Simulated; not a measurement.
# (BeTe)n/(MgS)m (111) superlattices, zinc blende type

Atoms and period relaxed at a fixed in-plane lattice; gaps on the mesh and listed points. Materials are held in the type named, stable or not.

Level of theory: PBE (plane waves to 420 eV, PAW). Scalar-relativistic, without spin–orbit coupling; with elements this heavy it can move edges by tenths of an eV.

```tsv
n/m	in-plane lattice	period (Å)	PBE gap (eV)
(1) 4/5	BeTe	___	1.02
(2) 5/4	BeTe	29.78	1.01
(3) 8/1	BeTe	29.67	0.93
(4) 4/5	Si	30.39	0.48
```

Q: Some entries are withheld; supply them.

A: 
- (1) 4/5, period (Å): 29.82
